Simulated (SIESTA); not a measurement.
SIESTA run on Mg6VMo (Amm2, 8 atoms in the cell): self-consistent single point

Method: LDA PW92, numerical atomic orbitals DZP, PseudoDojo LDA standard norm-conserving potentials (rewritten from UPF to PSML) in SIESTA.

The input file:

```
# files in the folder: Mg.psml V.psml Mo.psml (PseudoDojo LDA standard)
SystemName  Mg6VMo
SystemLabel mg6vmo

NumberOfAtoms                8
NumberOfSpecies              3
%block ChemicalSpeciesLabel
  1 12 Mg
  2 23 V
  3 42 Mo
%endblock ChemicalSpeciesLabel
LatticeConstant              1.0 Ang
%block LatticeVectors
     4.735330000    0.000000000    0.000000000
     0.000000000    2.985240000    5.485185000
     0.000000000   -2.985240000    5.485185000
%endblock LatticeVectors
AtomicCoordinatesFormat      ScaledCartesian
%block AtomicCoordinatesAndAtomicSpecies
     0.000000000   -1.430706122    6.342958230  1
     0.000000000    1.430706122    6.342958230  1
     0.000000000    0.000000000    3.613968989  1
     2.367665000   -1.543727309    4.638053029  1
     2.367665000    1.543727309    4.638053029  1
     2.367665000    0.000000000    1.868583122  1
     0.000000000   -0.000000000    8.831476961  2
     2.367665000    0.000000000    7.605428410  3
%endblock AtomicCoordinatesAndAtomicSpecies

XC.functional                LDA
XC.authors                   PW92
PAO.BasisSize                DZP
PAO.EnergyShift              0.01 Ry
MeshCutoff                   300 Ry
%block kgrid.MonkhorstPack
    7   0   0  0.0
    0   6   0  0.0
    0   0   6  0.0
%endblock kgrid.MonkhorstPack
OccupationFunction           FD
ElectronicTemperature        0.05 eV
Spin                         polarized
%block DM.InitSpin
  1 +0.00
  2 +0.00
  3 +0.00
  4 +0.00
  5 +0.00
  6 +0.00
  7 +2.00
  8 +0.00
%endblock DM.InitSpin

MaxSCFIterations             150
SCF.Mixer.Method             Pulay
SCF.Mixer.Weight             0.1
SCF.Mixer.History            6
SCF.DM.Tolerance             1.0E-05
Diag.ParallelOverK           true
WriteForces                  true
Charge.Mulliken              end
```

The program printed (abridged):

```
reinit: Reading from file input.fdf

reinit: System Name: Mg6VMo
reinit: System Label: mg6vmo

NOTE on units for spin output:
{S} is the spin magnetic moment, in units of the Bohr magneton,
assuming a g-factor for the electron spin of exactly 2.
The spin magnetic moment is then numerically equal to the charge inbalance,
in units of electrons, between the spin-up and -down channels.

coor:   Atomic-coordinates input format  =     Cartesian coordinates
coor:                                          (in units of alat)

siesta: Atomic coordinates (Bohr) and species
siesta:      0.00000  -2.70364  11.98645  1        1
siesta:      0.00000   2.70364  11.98645  1        2
siesta:      0.00000   0.00000   6.82941  1        3
siesta:      4.47424  -2.91722   8.76465  1        4
siesta:      4.47424   2.91722   8.76465  1        5
siesta:      4.47424   0.00000   3.53111  1        6
siesta:      0.00000  -0.00000  16.68907  2        7
siesta:      4.47424   0.00000  14.37218  3        8

siesta: System type = bulk

initatomlists: Number of atoms, orbitals, and projectors:      8    92    84

siesta: ******************** Simulation parameters ****************************
redata: Spin configuration                          = collinear
redata: Time-Reversal Symmetry                      = T
redata: Number of Atomic Species                    =        3
redata: Mesh Cutoff                                 =   300.0000 Ry
redata: Net charge of the system                    =     0.0000 |e|
redata: Min. number of SCF Iter                     =        0
redata: Max. number of SCF Iter                     =      150
redata: SCF convergence failure will abort job
redata: SCF mix quantity                            = Hamiltonian
redata: Mix DM or H after convergence               =   F
redata: Recompute H after scf cycle                 =   F
redata: Mix DM in first SCF step                    =   T
redata: No kicks to SCF
   [... lines left out ...]

                        Single-point calculation

superc: Internal auxiliary supercell:     5 x     5 x     5  =     125
superc: Number of atoms, orbitals, and projectors:   1000  11500  10500

outcell: Unit cell vectors (Ang):
        4.735330    0.000000    0.000000
        0.000000    2.985240    5.485185
        0.000000   -2.985240    5.485185

outcell: Cell vector modules (Ang)   :    4.735330    6.244911    6.244911
outcell: Cell angles (23,13,12) (deg):     57.1133     90.0000     90.0000
outcell: Cell volume (Ang**3)        :    155.0782
new_DM -- step:     1
Initializing Density Matrix...

Attempting to read DM from file... Failed...
initDM: WARNING: atom 1 has a closed-shell and cannot be polarized
initDM: WARNING: atom 2 has a closed-shell and cannot be polarized
initDM: WARNING: atom 3 has a closed-shell and cannot be polarized
initDM: WARNING: atom 4 has a closed-shell and cannot be polarized
initDM: WARNING: atom 5 has a closed-shell and cannot be polarized
initDM: WARNING: atom 6 has a closed-shell and cannot be polarized
DM filled with atomic data (user-defined):

InitMesh: MESH = 50 x 60 x 60 = 180000
InitMesh: Mesh cutoff (required, used) =   300.000   308.135 Ry

stepf: Fermi-Dirac step function
        iscf     Eharris(eV)        E_KS(eV)     FreeEng(eV)     dDmax    Ef(eV) dHmax(eV)
   scf:    1   -13534.457766   -13579.368729   -13579.404548  0.579470 -3.298837 17.469979
     spin moment: {S} , |S| = {        0.0        0.0    1.43863 }     1.43863
   scf:    2   -13581.658960   -13587.291979   -13587.320697  0.216430 -3.361734  9.973040
     spin moment: {S} , |S| = {        0.0        0.0    1.26899 }     1.26899
   scf:    3   -13589.627693   -13589.160941   -13589.188964  0.075723 -3.493554  3.700587
     spin moment: {S} , |S| = {        0.0        0.0    1.35314 }     1.35314
   scf:    4   -13590.205310   -13589.756340   -13589.785270  0.029026 -3.585611  3.107093
     spin moment: {S} , |S| = {        0.0        0.0    1.39309 }     1.39309
   scf:    5   -13590.404068   -13590.258581   -13590.293243  0.116689 -3.651600  0.954297
     spin moment: {S} , |S| = {        0.0        0.0    1.47843 }     1.47843
   scf:    6   -13588.203795   -13589.659255   -13589.693117  0.049560 -3.808007  4.431915
   [... lines left out ...]
   scf:   21   -13590.324745   -13590.324747   -13590.358856  0.000050 -3.689618  0.000416
     spin moment: {S} , |S| = {        0.0        0.0    1.40841 }     1.40841
   scf:   22   -13590.324744   -13590.324746   -13590.358856  0.000036 -3.689645  0.000320
     spin moment: {S} , |S| = {        0.0        0.0    1.40821 }     1.40821
   scf:   23   -13590.324743   -13590.324744   -13590.358856  0.000033 -3.689668  0.000225
     spin moment: {S} , |S| = {        0.0        0.0    1.40807 }     1.40807
   scf:   24   -13590.324745   -13590.324745   -13590.358856  0.000039 -3.689680  0.000238
     spin moment: {S} , |S| = {        0.0        0.0    1.40805 }     1.40805
   scf:   25   -13590.324743   -13590.324744   -13590.358856  0.000032 -3.689698  0.000149
     spin moment: {S} , |S| = {        0.0        0.0    1.40795 }     1.40795
   scf:   26   -13590.324744   -13590.324744   -13590.358856  0.000008 -3.689700  0.000157
     spin moment: {S} , |S| = {        0.0        0.0    1.40795 }     1.40795
SCF Convergence by DM+H criterion
max |DM_out - DM_in|         :     0.0000084289
max |H_out - H_in|      (eV) :     0.0001566965
SCF cycle converged after 26 iterations

Using DM_out to compute the final energy and forces

siesta: E_KS(eV) =           -13590.3247

siesta: E_KS - E_eggbox =    -13590.3247

siesta: Atomic forces (eV/Ang):
     1    0.000000   -0.040811   -0.001673
     2   -0.000000    0.040811   -0.001673
     3   -0.000000   -0.000000   -0.097294
     4    0.000000    0.099908    0.038379
     5    0.000000   -0.099908    0.038379
     6    0.000000    0.000000    0.092460
     7   -0.000000    0.000000   -0.333825
     8    0.000000    0.000000    0.261656
   Tot   -0.000000   -0.000000   -0.003593
   Max    0.333825
   Res    0.096644    sqrt( Sum f_i^2 / 3N )
   Max    0.333825    constrained

Stress tensor Voigt[x,y,z,yz,xz,xy] (kbar):       13.16        5.16       13.97        0.00        0.00       -0.00
(Free)E + p*V (eV/cell)   -13591.4009
Target enthalpy (eV/cell)   -13590.3589

siesta: Program's energy decomposition (eV):
siesta: Ebs     =     -3511.245674
siesta: Eions   =     18213.834222
siesta: Ena     =      2123.930852
siesta: Ekin    =      6938.128546
siesta: Enl     =     -2720.623806
siesta: Eso     =         0.000000
siesta: Edftu   =         0.000000
siesta: DEna    =       116.399637
siesta: DUscf   =         3.608089
siesta: DUext   =         0.000000
siesta: Ex      =     -1674.618010
siesta: Ec      =      -163.315830
siesta: Exc     =     -1837.933840
siesta: Eharris =    -13590.324744
siesta: Etot    =    -13590.324744
siesta: FreeEng =    -13590.358856

siesta: Atomic forces (eV/Ang):
siesta:      1    0.000000   -0.040811   -0.001673
siesta:      2   -0.000000    0.040811   -0.001673
siesta:      3   -0.000000   -0.000000   -0.097294
siesta:      4    0.000000    0.099908    0.038379
siesta:      5    0.000000   -0.099908    0.038379
siesta:      6    0.000000    0.000000    0.092460
siesta:      7   -0.000000    0.000000   -0.333825
siesta:      8    0.000000    0.000000    0.261656
siesta: ----------------------------------------
   [... lines left out ...]
siesta: Cell volume =        155.078209 Ang**3
siesta:         -10.76613839         -7.41114342  kBar
   [... lines left out ...]
   [... 9 lines left out ...]

Species: V
Atom  Qatom  Qorb
               3s      4s      4s      3py     3pz     3px     4py     4pz
               4px     3dxy    3dyz    3dz2    3dxz    3dx2-y2 3dxy    3dyz
               3dz2    3dxz    3dx2-y2
   7  5.352   0.970   0.339  -0.061   1.010   1.007   0.997   0.057   0.063
              0.074   0.190   0.170   0.165   0.163   0.210  -0.006   0.005

             -0.003  -0.002   0.002

Species: Mo
Atom  Qatom  Qorb
               4s      5s      5s      4py     4pz     4px     5py     5pz
               5px     4dxy    4dyz    4dz2    4dxz    4dx2-y2 4dxy    4dyz
               4dz2    4dxz    4dx2-y2
   8  7.063   0.961   0.286   0.058   0.995   0.996   0.978   0.089   0.082
              0.074   0.448   0.427   0.420   0.560   0.522   0.017   0.056

              0.033   0.024   0.038

mulliken: Qtot =       42.796

Mulliken Atomic Populations:
Atom #   charge [q] valence [e]      Sz [e]  Species
     1    -0.055473   10.055473   -0.022784  Mg
     2    -0.055473   10.055473   -0.022784  Mg
     3    -0.294179   10.294179   -0.016374  Mg
     4    -0.059078   10.059078    0.006591  Mg
     5    -0.059078   10.059078    0.006591  Mg
     6    -0.166904   10.166904   -0.022038  Mg
     7     0.562685   12.437315    1.732615  V
     8     0.127499   13.872501   -0.253871  Mo
 Total    -0.000000                1.407948
```

The run converged in 26 iterations.

The starting cell comes from a database of computed structures (which also holds hypothetical and non-ambient phases and stackings), without a prior relaxation at this level. With one V atom in the cell, the V moments of neighbouring cells can only be parallel; Mo carries a smaller moment opposite to that of V. Larger cells with antiparallel V moments were not tried. Values carry the incompleteness of an atom-centred basis.

Cost on one core of a shared machine: roughly 2 min.
